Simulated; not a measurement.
The structure below was relaxed with the program, r2SCAN, PAW, cutoff 500 eV, spin-orbit coupling left out, at pressure 2.1 GPa.

```yaml
crystal:
  lattice:
    - [0.00000, 2.80775, 2.80775]
    - [2.80775, 0.00000, 2.80775]
    - [2.80775, 2.80775, 0.00000]
  atoms:
    - { symbol: As, position: [0.25000, 0.25000, 0.25000] }
    - { symbol: Ga, position: [0.00000, 0.00000, 0.00000] }
```

**Question.** Find the space group and the Wyckoff positions.

**Answer.** Space group F-43m (No. 216); a = b = c = 5.616 Å, α = β = γ = 90.00°

| atom | site | symmetry | x | y | z |
|---|---|---|---|---|---|
| As | 4c | -43m | 0.2500 | 0.2500 | 0.2500 |
| Ga | 4a | -43m | 0.0000 | 0.0000 | 0.0000 |

With the cubic axes turned by 90°, As falls on 4d (0.7500, 0.7500, 0.7500) instead; both describe the same crystal.

**Question.** Describe the coordination.

**Answer.** The crystal has 8 atoms in its conventional cell. Lattice parameters: a = b = c = 5.6155 Å, α = β = γ = 90.00°. As is coordinated by 4 Ga at 2.432 Å (tetrahedral). Ga sees 4 As at 2.432 Å (tetrahedral). (Neighbours: up to the widest gap in distance over summed covalent radii, below 1.35, at either atom; cation-cation and far metal-metal contacts left out.)

Load acts through the strain it causes; cell and atoms are relaxed under it. Whether these cells are dynamically stable was not tested. Tetrahedral semiconductors of this kind turn to denser phases somewhere between about 1 and 50 GPa; those were not computed, but GaAs stays in the zinc blende structure to far higher pressure than this. The cell was made from GaAs in the zinc blende structure (space group F-43m, No. 216) by this change: pressure 2.1 GPa.
